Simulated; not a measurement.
Base system: NiO in the CsCl type structure (space group Pm-3m, No. 221; a = 2.611 Å; ferromagnetic; a hypothetical phase, not in the database extracts checked; relaxed with 0.1 eV smearing).

Method: PBE/PAW, spin-orbit coupling left out.

Before the change:

```
Property                    Result
-------------------  -------------
Largest site moment        1.37 μB
Pressure                   0.0 GPa
Magnetic state       ferromagnetic
Band gap                      zero
```

The change: the cell is scaled by 0.9892 in all directions; the atoms relax in the strained cell.

Q: Estimate the effect on the largest site moment, energy relative to the base, pressure, magnetic state and band gap.

A: The largest site moment decreases by 0.07 μB, from 1.37 μB to 1.30 μB; the energy grows by 5.3 meV/atom; the pressure goes from zero to 6.1 GPa; the magnetic state is still ferromagnetic; the band gap remains zero.

Stability against distortions was not tested. Both cells were run with 0.1 eV smearing, and the moment is sensitive to it: with 0.05 eV and a somewhat coarser k-mesh the unstrained phase has 1.45 μB on Ni, a shift about as large as the strain's effect. No Hubbard U is applied and the magnetic state is the run's own (NiO ferromagnetic); other magnetic orders, which need larger cells, were not tried and can change the gap.
